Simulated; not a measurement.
ZnIn2O4 (model structure, started from the defect chalcopyrite type, I-4, No. 82, 7 atoms in the cell) was calculated with dielectric-dependent PBEsol hybrid (plane waves, PAW).

Numerical settings: plane-wave cutoff 460 eV, 6×6×6 k mesh, Fermi–Dirac smearing 0.01 eV, exact-exchange fraction 0.206 as found, scalar-relativistic PAW data made under PBE.

Cell (relaxed with PBEsol):

```cif
data_In2O4Zn
_chemical_formula_sum 'In2 Zn1 O4'
_space_group_name_H-M_alt 'P 1'
_space_group_IT_number 1
_cell_length_a 6.01320
_cell_length_b 6.01320
_cell_length_c 6.01320
_cell_angle_alpha 134.043
_cell_angle_beta 134.043
_cell_angle_gamma 67.021
loop_
_space_group_symop_operation_xyz
  'x, y, z'
loop_
_atom_site_label
_atom_site_type_symbol
_atom_site_fract_x
_atom_site_fract_y
_atom_site_fract_z
_atom_site_occupancy
In1 In 0.50000 0.50000 0.00000 1
In2 In 0.25000 0.75000 0.50000 1
Zn1 Zn 0.00000 0.00000 0.00000 1
O1 O 0.33499 0.85330 0.96228 1
O2 O 0.89102 0.37271 0.03772 1
O3 O 0.14670 0.10898 0.48169 1
O4 O 0.62729 0.66501 0.51831 1
```

**Question.** Estimate the band gap that the calculation returns.

**Answer.** 
* **band gap**: 2.55 eV (on the SCF k mesh)

Note: the relaxation could raise the start's symmetry but not lower it, so the cell can be a saddle point; cell and atoms aren't relaxed at this level (largest force component 0.33 eV/Å, pressure -2.9 GPa).

Spin–orbit coupling is not included.

The computed numbers hold no vibrational or temperature effects.

Computing time: roughly 7 core-minutes.

A model structure was made by putting elements into a prototype or built by hand; it is no filed structure, need not be a known phase, and can be a saddle point held by its symmetry.
